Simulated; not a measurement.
GaP under load (space group Imm2), r2SCAN with spin-orbit coupling, rigid bands. Condition of this run: biaxial stress in (110) of -2.8 GPa (compression positive) (the target of the relaxation). Band gap 1.69 eV, N_c = 2.62e19 cm⁻³ and N_v = 9.40e18 cm⁻³ at 300 K, conductivity masses along x (a = (-0.03, 2.72, 2.77) Å; b = (2.72, -0.03, 2.77) Å; c = (2.70, 2.70, 0.00) Å) of 0.388 mₑ (electrons) and 0.270 mₑ (holes). Take k_BT = 0.02585 eV.

Question: What thermal injection velocity √(2k_BT/πm) limits a ballistic channel along the direction named?

Answer: 8.64e6 cm/s for electrons and 1.04e7 cm/s for holes, a ratio of √(m_h/m_e) = 0.834, for dilute carriers.

Question: What built-in voltage has an abrupt junction with N_A = 1e16 and N_D = 1e17 cm⁻³, all dopants ionised?

Answer: V_bi = E_g/e − (k_BT/e) ln(N_c N_v/(N_A N_D)) = 1.69 − 0.02585 × 12.41 = 1.37 V, for the computed gap.

Question: A film of it is 2 nm thick, with its normal along the direction named. Estimate the confinement energies in an infinite well.

Answer: ħ²π²/(2m t²) = 0.376 eV·nm²/(m/mₑ × t²) gives 242 meV for electrons and 348 meV for holes, so the gap would widen to about 2.28 eV. Finite barriers and nonparabolic bands lower this, and with several valleys or bands the heaviest mass along the normal sets the lowest level, not this average.

Rigid bands with the computed gap; masses take one relaxation time for all states. Geometry: cell and atoms relaxed with PBEsol.
